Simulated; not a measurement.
# P: alloy series

Take P in the black-P type structure (space group Cmce, No. 64; a = 3.302 Å, b = 10.691 Å, c = 4.467 Å; layered, stacked along the Cartesian y axis) as the base.

The other end (x = 1) is As (space group Cmce, No. 64; a model cell; layered, stacked along the Cartesian y axis): 23.53 Å³/atom, gap zero; this end may not be an ambient phase.

As replaces a fraction x of P; each row is one arrangement (x, atoms in the cell, starting space group or random), fully relaxed.

Method: plane-wave PAW DFT at the r2SCAN+rVV10 level (unnamed code 500 eV), without spin-orbit coupling.

```
As fraction x        volume per atom (Å³/atom)
-------------------  -------------------------
0                                       19.711
0.375 (Pm, 8 atoms)                     21.146
0.5 (Cm, 8 atoms)                            ?
0.75 (P1, 8 atoms)                      22.620
1                                       23.531
```

Question: Fit V(x) = (1 − x) V(0) + x V(1) − b x(1 − x) with the ends held (b = 0 is Vegard's rule) to the rows shown and predict the withheld row.

Answer: Least squares on the printed values gives b = -0.10 Å³/atom, against 21.621 Å³/atom from the straight line alone (largest residual 0.026 Å³/atom); this predicts 21.646 Å³/atom, and the run gives 21.649 Å³/atom, 0.003 higher.

Each cell is one ordered arrangement of few atoms, which overstates ordering effects compared with a random alloy. Whether these cells are dynamically stable was not tested. All final runs are without spin polarisation. Gaps under 0.05 eV, about the width of the smearing, are given as zero. This is not the structure that As has at room temperature and ambient pressure. The zero or small gap of As3P5, P, AsP and As3P can change with the level of theory.
